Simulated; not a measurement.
Consider KTlS2 (space group R-3m, No. 166; a hypothetical phase, not in the database extracts checked).

```yaml
crystal:
  lattice:
    - [1.99193, 1.15004, 7.23582]
    - [-1.99193, 1.15004, 7.23582]
    - [0.00000, -2.30008, 7.23582]
  atoms:
    - { symbol: Tl, position: [0.00000, 0.00000, 0.00000] }
    - { symbol: K, position: [0.50000, 0.50000, 0.50000] }
    - { symbol: S, position: [0.26570, 0.26570, 0.26570] }
    - { symbol: S, position: [0.73430, 0.73430, 0.73430] }
```

Cartesian axes are those of the cell as printed.

Calculations: PBEsol, no spin-orbit coupling.

Modification: the cell is scaled by 0.9781 in all directions; the atoms relax in the strained cell.

Q: Predict the stress tensor and what it implies for the stiffness.

A: Stress of the strained cell less that of the base (GPa, compression positive):
```
   3.40    0.00    0.00
   0.00    3.40    0.00
   0.00    0.00    3.09
```

Then B = −ΔP/(ΔV/V₀) with ΔV/V₀ = -0.0643 gives secant stiffness values (nonlinear terms included at this strain): B (at held cell shape, above the free-shape value) ≈ 51 GPa.

As a check, the harmonic strain energy −½ V₀ Δσ:ε is 17 meV/atom; the computed energy rise is 15 meV/atom.

Whether these cells are dynamically stable was not tested.
